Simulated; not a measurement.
Worked example: self-consistent single point of a (001) slab of Hf (cut from a parent of space group no. 194; 4 atoms in the cell) in the unnamed code.

Level of theory: PBE (plane waves, PAW; the unnamed code).

```
CELL_PARAMETERS angstrom
      3.20595     0.00000     0.00000
     -1.60298     2.77643     0.00000
      0.00000     0.00000    21.61289
ATOMIC_POSITIONS crystal
  Hf 0.66667 0.33333 0.32388
  Hf 0.33333 0.66667 0.44129
  Hf 0.66667 0.33333 0.55870
  Hf 0.33333 0.66667 0.67612
```

Reference input (self-consistent single point, DFT, PBE, plane waves, default PAW files): basis.ecutwfc = 420 eV; kpoints.mp_grid.grid = 11 11 1; hamiltonian.xc = pbe; hamiltonian.pseudopotentials = {kind: paw} (the program's default PAW files); scf.occupations.method = fermi_dirac; scf.occupations.width = 0.1 eV. This run's input differs from it in these lines:

Unnamed-code input:
```diff
@@ -12,3 +12,3 @@
 basis:
-  ecutwfc: 420.0 eV
+  ecutwfc: 840.0 eV
 kpoints:
```

Log, with long lists cut:

```
SCF iter   1: F=—  HF=-62883.561039 eV  |F-HF|=—  |Δ(HF+E_count)|=         —  Δρ=7.20e-3  dr2=2.23e0  ethr=1.77e-3  ⟨swp⟩=5.6  Hψ=3302  notcnv=0
all-band conjugate gradients solve this SCF's bands
preconditioner: auto → LDOS
SCF iter   2: F=—  HF=-62883.504131 eV  |F-HF|=—  |Δ(HF+E_count)|=   5.69e-2  Δρ=2.29e-3  dr2=6.50e-2  ethr=1.77e-3  ⟨swp⟩=2.2  Hψ=1294  notcnv=0  defer=4
   [... lines left out ...]
SCF iter   6: F=—  HF=-62883.500672 eV  |F-HF|=—  |Δ(HF+E_count)|=   3.19e-4  Δρ=7.14e-5  dr2=1.15e-5  ethr=8.13e-8  ⟨swp⟩=2.0  Hψ=1590  notcnv=0  defer=4
SCF iter   7: F=—  HF=-62883.500691 eV  |F-HF|=—  |Δ(HF+E_count)|=   1.86e-5  Δρ=2.44e-5  dr2=1.18e-6  ethr=1.11e-8  ⟨swp⟩=2.9  Hψ=1810  notcnv=0  defer=4
SCF iter   8: F=—  HF=-62883.500693 eV  |F-HF|=—  |Δ(HF+E_count)|=   2.10e-6  Δρ=8.76e-6  dr2=1.28e-7  ethr=1.13e-9  ⟨swp⟩=2.2  Hψ=1694  notcnv=0  defer=4
SCF iter   9: F=-62883.500693 eV  HF=-62883.500693 eV  |F-HF|=2.37e-8  |Δ(HF+E_count)|=   1.09e-7  Δρ=3.05e-6  dr2=3.33e-8  ethr=9.62e-11  ⟨swp⟩=8.2  Hψ=4544  notcnv=0
SCF 1 converged in 9 iterations: F = -62883.500693 eV  dr2 = 3.33e-8
Free energy (F): -62883.500693 eV
Internal energy: -62883.296226 eV  (E = F + TS)
E sigma→0 (E₀):  -62883.398460 eV
Entropy (-TS):   -0.204467 eV (-51.117 meV/atom)
Fermi energy:    7.068974 eV
--- Forces (eV/Å), atoms counted from 1 ---
  atom   1  Hf    -0.00000000     0.00000000     0.59737263
  atom   2  Hf     0.00000000    -0.00000000    -0.82793804
  atom   3  Hf     0.00000000     0.00000000     0.82793804
  atom   4  Hf     0.00000000    -0.00000000    -0.59737263
--- Stress (GPa, compression-positive) ---
       -1.918292       0.000000       0.000000
        0.000000      -1.918292      -0.000000
        0.000000      -0.000000      -2.037678
  P = ⅓ Tr σ = -1.9581 GPa (-19.581 kbar)
  The stress holds the Pulay correction. Without it, at fixed plane waves, as pw.x and ABINIT print it: P = -1.9588 GPa
```

The run converged in 9 iterations. Against the reference run the free energy drops by 1.2 meV/atom and the largest force stays at 0.828 eV/Å.

The starting cell has typed, rounded lattice constants, without a prior relaxation at this level. The slab is cut from that crystal, and its faces are unrelaxed. Its lattice was rescaled by up to half a per cent. Spin-orbit coupling is off.
